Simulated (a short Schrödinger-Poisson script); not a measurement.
System: gated Al0.25Ga0.75N/GaN polarisation-induced gas, at 20 K.

| layer | material | thickness (nm) | Na (cm⁻³) |
|---|---|---|---|
| 1 | Al0.25Ga0.75N | 10 | - |
| 2 | GaN | 6000 | 5e15 |

Constants are typed, rounded textbook-type inputs, not results; the design itself was drawn at random and stands for no fabricated device. Al0.25Ga0.75N: permittivity 9.35, conduction-band edge (eV) 0.336, gap (eV) 3.91, electron mass (mₑ) 0.23, Nv at 300 K (cm⁻³) 4.6e19. GaN: permittivity 9.5, conduction-band edge (eV) 0, gap (eV) 3.43, Nv at 300 K (cm⁻³) 4.6e19.

Channel valleys (confinement mass, in-plane density-of-states mass, number): Γ 0.2, 0.2, 1. At the gate the conduction-band edge of layer 1 lies 1.17 eV − eVg above the Fermi level of the channel; the field vanishes at the back. Sheet of polarisation charge: +1.2e13 e/cm² at 10 nm from the gate. The barrier under the gate holds no holes. Gaps are held at their typed values at every temperature. Mesh 0.08 nm at interfaces.

From a short Schrödinger-Poisson script (our own, NumPy): 1D Poisson equation in equilibrium, electrons quantum, Hartree plus LDA exchange-correlation (BenDaniel-Duke, 40 states a valley, the channel's in-plane mass for all, wave functions free to enter the barrier), parabolic valleys, classical holes, full ionisation, no traps, pinning or gate leakage.

The same stack at other levels of the model or other numerical settings:

```
run                                          sheet density of all electrons at Vg = 0.5 V (cm⁻²)  sheet density of all electrons at Vg = -1 V (cm⁻²)  capacitance at Vg = 0.5 V (μF/cm²)  centroid of the channel electrons at Vg = 0.5 V (nm)  rough cost against the base
-------------------------------------------  ---------------------------------------------------  --------------------------------------------------  ----------------------------------  ----------------------------------------------------  ---------------------------
base                                                                                     8.49e12                                             1.59e12                               0.764                                                  1.49                      about 1
electrons treated as classical, Boltzmann                                                9.68e12                                             2.01e12                               0.821                                                  0.11                         0.02
electrons treated as classical, Fermi-Dirac                                              8.34e12                                             1.63e12                               0.730                                                  1.42                         0.08
electrons treated as quantum, Hartree                                                    8.29e12                                             1.48e12                               0.760                                                  1.68                      about 1
mesh six times as coarse                                                                 8.49e12                                             1.59e12                               0.765                                                  1.43                          0.3
one subband a valley                                                                     8.49e12                                             1.59e12                               0.762                                                  1.48                          0.3
```

The classical rows ignore confinement, and Boltzmann statistics overrate the density once the band edge passes the Fermi level.
